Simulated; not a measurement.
```
CELL_PARAMETERS angstrom
      2.71745     0.00000     0.00000
     -1.35873     2.35338     0.00000
      0.00000     0.00000    19.43832
ATOMIC_POSITIONS crystal
  Ru 0.00000 0.00000 0.99846
  Ru 0.66667 0.33333 0.11111
  Ru 0.33333 0.66667 0.22376
  Ru 0.66667 0.33333 0.33179
  Ru 0.33333 0.66667 0.44444
  Ru 0.00000 0.00000 0.55710
  Ru 0.33333 0.66667 0.66513
  Ru 0.00000 0.00000 0.77778
  Ru 0.66667 0.33333 0.89043
```

All values below come from PBE (plane waves to 420 eV, PAW). Scalar-relativistic, without spin–orbit coupling; the runs are not spin-polarised. Its k-point mesh 27×27×5, Fermi–Dirac width 0.1 eV.

### Question
Which polytype is this, and how does it compare with the cubic form?

### Answer
Ru 9R (hch), stacking ACBCBABAC, hexagonality 67 %, space group R-3m (a stacking that need not occur in nature); -75 meV/atom against 3C, layer spacing over a = 0.7948 (ideal 0.8165).
